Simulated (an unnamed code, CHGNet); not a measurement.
**SnSe (Fm-3m, No. 225, 2 atoms in the cell; start mp-2693; a measured phase of this formula has another space group): properties by level of theory**

```
level (code)           lattice parameter a (Å)  enthalpy of formation (eV/atom)
---------------------  -----------------------  -------------------------------
CHGNet-r²SCAN                            6.026                           -0.448
PBE-D4 (unnamed code)                            [?]                           -0.451
r²SCAN-D4 (unnamed code)                       5.993                           -0.474
r²SCAN+rVV10 (unnamed code)                    5.987                           -0.472
```

Problem. What belongs in the gaps?

Solution. 
- PBE-D4 (unnamed code), lattice parameter a (Å): 5.975

Caveats: a distance lies near a switch of the dispersion term, which can move the cell (PBE-D4); the relaxation could not lower the start's symmetry, so the cell can be a saddle point above a distorted one (CHGNet-r²SCAN, PBE-D4, r²SCAN-D4, r²SCAN+rVV10). The unnamed code's density-functional and Hartree–Fock values are scalar-relativistic unless marked +SOC, with PAW data made under PBE.

Static lattice: no zero-point or thermal effects.

A start named mp-… is a Materials Project structure, which need not be a measured phase.
